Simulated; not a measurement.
## Effect of Se on a Te site, symmetric start on Te

The parent structure is a 12-atom supercell of Te (space group P3_121, No. 152; a = 4.521 Å, c = 5.954 Å; made of chains) at its relaxed geometry.

The change: a neutral Se on a Te site, symmetric start, atoms relaxed at fixed cell.

Method: Kohn–Sham DFT with the PBE functional, run with PAW and 420 eV plane waves, scalar-relativistic without spin-orbit coupling. Settings: 5×5×5 k-points, 0.01 eV Fermi–Dirac smearing.

```tsv
quantity	base	changed	shift
pressure	0.0 GPa	-0.5 GPa	-0.5 GPa
largest displacement of a host atom from its site in the perfect cell	–	0.09 Å	–
shift of the substituted atom off its lattice site	–	0.20 Å	–
```

The cell is small, so the values are those of an ordered compound at a high defect concentration; dilute-limit values will differ. The defect started on the symmetric site and kept its symmetry, so it may sit on a saddle. No dispersion term is included, though the crystal is made of layers, chains or molecules, so its spacings can come out too wide. The defect cell was run spin-polarised and ends with 0.0 μB, as expected for Se replacing Te, which has the same number of valence electrons.
